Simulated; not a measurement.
**W: uniaxial strain ε_zz = −2.00 %**

Base system: W in the bcc (W type) structure (space group Im-3m, No. 229; a = 3.184 Å; relaxed with 0.1 eV smearing). Axes: x, y, z lie along the cube axes.

Now apply this change: the cell is compressed by 2.00 % along z with no lateral relaxation; the atoms relax in the strained cell.

Computed with PBE (PAW; 420 eV plane waves; without spin-orbit coupling). k-mesh 29×29×29 (Γ-centred); smearing 0.1 eV (Fermi–Dirac).

```json
[
 {"quantity": "volume per atom", "base": "16.14 Å³", "changed": "15.81 Å³", "shift": "-0.323 Å³"},
 {"quantity": "space group", "base": "Im-3m (No. 229)", "changed": "I4/mmm (No. 139)", "shift": "–"},
 {"quantity": "shortest interatomic distance", "base": "2.757 Å", "changed": "2.739 Å", "shift": "-0.018 Å"},
 {"quantity": "energy relative to the base (free energy F)", "base": "0 meV/atom", "changed": "+11 meV/atom", "shift": "+11 meV/atom"},
 {"quantity": "band gap", "base": "zero", "changed": "zero", "shift": "–"},
 {"quantity": "stress (xx, yy, zz, yz, xz, xy; compression positive)", "base": "–", "changed": "(4.2, 4.2, 10.9, 0.0, 0.0, 0.0) GPa", "shift": "–"}
]
```

Final structure:

```xyz
1
Lattice="-1.5919 1.5919 1.5601 1.5919 -1.5919 1.5601 1.5919 1.5919 -1.5601" Properties=species:S:1:pos:R:3 pbc="T T T"
W      0.0000     0.0000     0.0000
```

Stability against distortions was not tested. All final runs are without spin polarisation.
